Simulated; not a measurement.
Data:

End structure of the (100) surface of NbAs in its 1x1 cell (cut with top plane 2 As + 2 Nb, bottom plane 2 As + 2 Nb), outermost plane spacing 1.74 Å in the ideal cut:

```yaml
crystal:
  lattice:
    - [3.47376, 0.00000, 0.00000]
    - [0.00000, 11.75144, 0.00000]
    - [0.00000, 0.00000, 26.50000]
  atoms:
    - { symbol: As, position: [0.50000, 0.40028, 0.30163] }
    - { symbol: As, position: [0.00000, 0.66121, 0.30141] }
    - { symbol: Nb, position: [0.50000, 0.03216, 0.30658] }
    - { symbol: Nb, position: [0.00000, 0.23328, 0.30762] }
    - { symbol: As, position: [0.00000, 0.92127, 0.36450] }
    - { symbol: As, position: [0.50000, 0.17328, 0.37519] }
    - { symbol: Nb, position: [0.00000, 0.49749, 0.36488] }
    - { symbol: Nb, position: [0.50000, 0.74567, 0.36663] }
    - { symbol: As, position: [0.50000, 0.42260, 0.43394] }
    - { symbol: As, position: [0.00000, 0.66658, 0.43278] }
    - { symbol: Nb, position: [0.50000, 0.99620, 0.43397] }
    - { symbol: Nb, position: [0.00000, 0.25504, 0.43735] }
    - { symbol: As, position: [0.00000, 0.91500, 0.50000] }
    - { symbol: As, position: [0.50000, 0.16441, 0.50000] }
    - { symbol: Nb, position: [0.00000, 0.50170, 0.50000] }
    - { symbol: Nb, position: [0.50000, 0.74678, 0.50000] }
    - { symbol: As, position: [0.50000, 0.42260, 0.56606] }
    - { symbol: As, position: [0.00000, 0.66658, 0.56722] }
    - { symbol: Nb, position: [0.50000, 0.99620, 0.56603] }
    - { symbol: Nb, position: [0.00000, 0.25504, 0.56265] }
    - { symbol: As, position: [0.00000, 0.92127, 0.63550] }
    - { symbol: As, position: [0.50000, 0.17328, 0.62481] }
    - { symbol: Nb, position: [0.00000, 0.49749, 0.63512] }
    - { symbol: Nb, position: [0.50000, 0.74567, 0.63337] }
    - { symbol: As, position: [0.50000, 0.40028, 0.69837] }
    - { symbol: As, position: [0.00000, 0.66121, 0.69859] }
    - { symbol: Nb, position: [0.50000, 0.03216, 0.69342] }
    - { symbol: Nb, position: [0.00000, 0.23328, 0.69238] }
```

Set-up: 28 atoms, As14Nb14, 10.4 Å thick at the start (thin: gaps and levels are the slab's own); mesh 11x4x1; 0.1 eV smearing; dipole correction on; all atoms relaxed; symmetry of the start imposed; no spin, no spin-orbit, no U.

Q: Predict the surface energy (mean of both faces) from PBE.

A: 140 meV/Å^2

Q: What is the computed work function of the top face (PBE)?

A: 4.51 eV
